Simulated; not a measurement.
Terminations of the (0001) surface of hcp Os, measured from the surface 'clean 1x1'. Atoms come from or go to: Al: fcc Al, Co: hcp Co, ferromagnetic, Cr: bcc Cr, antiferromagnetic, Fe: bcc Fe, ferromagnetic, In: tetragonal indium, Nb: bcc Nb, Ni: fcc Ni, ferromagnetic, Os: hcp Os, Pt: fcc Pt, Ti: hcp Ti, V: bcc V, Zn: hcp Zn. ΔE is the energy of forming the row's surface from that one (negative: more stable at these reservoirs); the vacuum level's shift is aligned on the shared bottom. No zero-point or thermal terms. These are constructed structures in small cells; real faces may alloy, dewet or reconstruct in larger ones, and not all known structures of the face are among them. Slabs of about 11 Å, not counting an added layer, Fermi-Dirac smearing of 0.1 eV. Bottom of the slabs: a bare face, its two planes held. Relaxed from the named starts with such symmetry as they have, on meshes of like density; energies extrapolated to zero smearing; no spin-orbit coupling, no U. Spin-polarised runs, if any, are marked in brackets, and their order is one that fits the cell; the others ran without spin. A dash marks a value that is undefined for that row (no clear gap, or no work function of a gapped slab) or was not read reliably on its mesh.

Calculation: PBE (plane waves to 420 eV, PAW).

```json
[
 {"surface": "a layer of Cr in place of the second plane [spin start, no net moment]", "atoms added per 1x1": "+1 Cr, -1 Os", "ΔE per 1x1 (eV)": "?", "shift of the vacuum level (eV)": "-0.48", "work function (eV)": "4.77"},
 {"surface": "a layer of Ti in place of the second plane", "atoms added per 1x1": "-1 Os, +1 Ti", "ΔE per 1x1 (eV)": "-0.38", "shift of the vacuum level (eV)": "-0.31", "work function (eV)": "4.95"},
 {"surface": "a pseudomorphic layer of V in the host's stacking [spin, 1.0 μB a cell]", "atoms added per 1x1": "+1 V", "ΔE per 1x1 (eV)": "0.01", "shift of the vacuum level (eV)": "-0.82", "work function (eV)": "4.47"},
 {"surface": "a pseudomorphic layer of Nb in the host's stacking", "atoms added per 1x1": "+1 Nb", "ΔE per 1x1 (eV)": "-0.06", "shift of the vacuum level (eV)": "-0.34", "work function (eV)": "4.95"},
 {"surface": "a layer of Fe in place of the second plane [spin start, no net moment]", "atoms added per 1x1": "+1 Fe, -1 Os", "ΔE per 1x1 (eV)": "0.27", "shift of the vacuum level (eV)": "-0.03", "work function (eV)": "5.28"},
 {"surface": "a layer of Pt in place of the second plane", "atoms added per 1x1": "-1 Os, +1 Pt", "ΔE per 1x1 (eV)": "?", "shift of the vacuum level (eV)": "0.34", "work function (eV)": "5.64"},
 {"surface": "a pseudomorphic layer of Co in the host's stacking [spin, 1.6 μB a cell]", "atoms added per 1x1": "+1 Co", "ΔE per 1x1 (eV)": "0.01", "shift of the vacuum level (eV)": "-0.76", "work function (eV)": "4.53"},
 {"surface": "a layer of Ni in place of the second plane [spin start, no net moment]", "atoms added per 1x1": "+1 Ni, -1 Os", "ΔE per 1x1 (eV)": "?", "shift of the vacuum level (eV)": "0.29", "work function (eV)": "5.61"},
 {"surface": "a pseudomorphic layer of Fe in the host's stacking [spin, 2.5 μB a cell]", "atoms added per 1x1": "+1 Fe", "ΔE per 1x1 (eV)": "?", "shift of the vacuum level (eV)": "-0.80", "work function (eV)": "4.49"},
 {"surface": "a layer of Zn in place of the second plane", "atoms added per 1x1": "-1 Os, +1 Zn", "ΔE per 1x1 (eV)": "0.50", "shift of the vacuum level (eV)": "0.35", "work function (eV)": "5.62"},
 {"surface": "a layer of Al in place of the second plane", "atoms added per 1x1": "+1 Al, -1 Os", "ΔE per 1x1 (eV)": "-0.41", "shift of the vacuum level (eV)": "0.25", "work function (eV)": "5.52"},
 {"surface": "a layer of In in place of the second plane", "atoms added per 1x1": "+1 In, -1 Os", "ΔE per 1x1 (eV)": "1.81", "shift of the vacuum level (eV)": "0.44", "work function (eV)": "5.67"}
]
```

Fill in the missing entries.


- a layer of Cr in place of the second plane [spin start, no net moment], ΔE per 1x1 (eV): -0.04
- a layer of Pt in place of the second plane, ΔE per 1x1 (eV): 0.57
- a layer of Ni in place of the second plane [spin start, no net moment], ΔE per 1x1 (eV): 0.56
- a pseudomorphic layer of Fe in the host's stacking [spin, 2.5 μB a cell], ΔE per 1x1 (eV): 0.10
